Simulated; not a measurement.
Worked example: relaxation of cell and atoms of Fe3Pt (Pm-3m, 4 atoms in the cell).

Computed with LDA (PW92), default PAW files made with PBE (plane waves).

The change in words: atoms on their sites; basis.ecutwfc: 30.9 Ry → 21.7 Ry; relax: default → cell and atoms. Reference geometry:
```
CELL_PARAMETERS angstrom
      3.73210     0.00000     0.00000
      0.00000     3.73210     0.00000
      0.00000     0.00000     3.73210
ATOMIC_POSITIONS crystal
  Fe 0.01340 0.50000 0.50000
  Fe 0.50000 0.00000 0.50000
  Fe 0.50000 0.50000 0.00000
  Pt 0.00000 0.00000 0.00000
```
Moments meant for the start (each program seeds them in its own way; μB, in the order of the atoms Fe Fe Fe Pt): 4.0 4.0 4.0 1.0.

Reference input (self-consistent single point, DFT, LDA (PW92), plane waves, default PAW files made with PBE): basis.ecutwfc = 30.9 Ry; kpoints.mp_grid.grid = 5 5 5; hamiltonian.xc = lda; hamiltonian.pseudopotentials = {kind: paw} (the program's default PAW files); magnetization.spin_polarized = true; scf.occupations.method = fermi_dirac; scf.occupations.width = 0.0073 Ry. This run's input differs from it in these lines:

Input:
```diff
@@ -7,3 +7,3 @@
   atoms:
-    - { symbol: Fe, position: [0.013397, 0.500000, 0.500000], spin: 4.0 }
+    - { symbol: Fe, position: [0.000000, 0.500000, 0.500000], spin: 4.0 }
     - { symbol: Fe, position: [0.500000, 0.000000, 0.500000], spin: 4.0 }
@@ -12,3 +12,3 @@
 basis:
-  ecutwfc: 30.9 Ry
+  ecutwfc: 21.7 Ry
 kpoints:
@@ -26,2 +26,4 @@
     width: 0.0073 Ry
+relax:
+  cell: {}
 output:
```

The program printed (abridged):

```
   [... SCF lines of the steps left out ...]
relax step   1: F+E_penalty+E_count = -25503.00471081 eV  Δ(F+E_penalty+E_count) = +0.000e0 eV  max|allowed force component| = 4.276e-28 eV/Å  Δτ_max = 0.0000 Å  P = -14.923 GPa  Ω = 51.983 Å³  (13 SCF iters, dr2 threshold 1.00e-7 eV, accepted)
relax step   2: F+E_penalty+E_count = -25504.09905287 eV  Δ(F+E_penalty+E_count) = -1.094e0 eV  max|allowed force component| = 2.413e-29 eV/Å  Δτ_max = 0.0000 Å  P = +10.017 GPa  Ω = 47.932 Å³  energy of the carried Pulay correction = +1.088e0 eV  [...]
   [... lines left out ...]
relax step 119: F+E_penalty+E_count = -25503.36689931 eV  Δ(F+E_penalty+E_count) = -1.421e-2 eV  max|allowed force component| = 1.325e-28 eV/Å  Δτ_max = 0.0000 Å  P = -0.009 GPa  Ω = 45.873 Å³  energy of the carried Pulay correction = +1.414e-2 eV  [...]
relax step 120: F+E_penalty+E_count = -25503.28113511 eV  Δ(F+E_penalty+E_count) = +8.576e-2 eV  max|allowed force component| = 5.259e-29 eV/Å  Δτ_max = 0.0000 Å  P = +0.513 GPa  Ω = 45.873 Å³  stress off target by 5.13e-1 GPa  SCF on the basis [...]
basis re-selected at this cell: Δ(F+E_penalty+E_count) = +8.576e-2 eV, ΔP = +0.522 GPa vs the last step
   [... lines left out ...]
Absolute magnetization: 4.7270 μB (∫|ρ↑−ρ↓|, with the PAW one-centre terms)
Free energy (F): -25503.281135 eV
Fermi energy:    21.543882 eV
Error: variable-cell relaxation did not converge after 120 `relax_step` rows, as none of its last 39 fresh-basis SCF(s) at a relaxed cell met both thresholds with a finite energy. The last misses `relax.cell.stress_tol`: largest allowed force component 5.26e-29 eV/Å (`relax.f_tol` 1.00e-2 eV/Å), stress off the target on the free part of the cell 5.13e-1 GPa (`relax.cell.stress_tol` 5.00e-2 GPa), F+E_penalty+E_count -25503.28113511 eV. The closest is row 97, whose structure comes with this error. Larger ratio of force or stress to its threshold at each such SCF whose figures are numbers: 193.827, 105.012, 24.477, 9.996, 10.848, 9.493, 11.832, 10.015, 11.288, 9.573, 12.225, 9.994, [...]
   [... lines left out ...]
to start a new deck from the relaxed geometry:
  cell:  # Å, volume = 45.8934 Å³
    - [3.5802789343364125, 8.83720979690184e-34, 1.711269002669075e-33]
    - [-2.310112844751982e-33, 3.5802789343364125, -1.2197556314452495e-33]
    - [1.1976876841658123e-33, -1.2197556314452495e-33, 3.5802789343364125]
  atoms:
    - { symbol: Fe, position: [6.880601657938204e-34, 0.5, 0.5] }
    - { symbol: Fe, position: [0.5, 5.160451243332636e-35, 0.5] }
    - { symbol: Fe, position: [0.5, 0.5, 6.880601657934224e-35] }
    - { symbol: Pt, position: [6.880601657928162e-34, -2.924255704622513e-34, -6.88060165793131e-35] }
```

The relaxation ended unconverged, so the cell printed as the relaxed geometry is only that of the closest step (row 97), not an equilibrium cell. The site moments changed between SCFs on fresh bases: the run may have left its magnetic state or be alternating between two, and a low cutoff can also cause this. Raise the cutoff before reading a lattice constant or moment from such a run.

The starting cell comes from a database of computed structures (which also holds hypothetical and non-ambient phases and stackings), without a prior relaxation at this level. Its lattice was rescaled by up to half a per cent. The cutoff lies below the one recommended for these files.

Cost on one core of a shared machine: roughly 5 min.
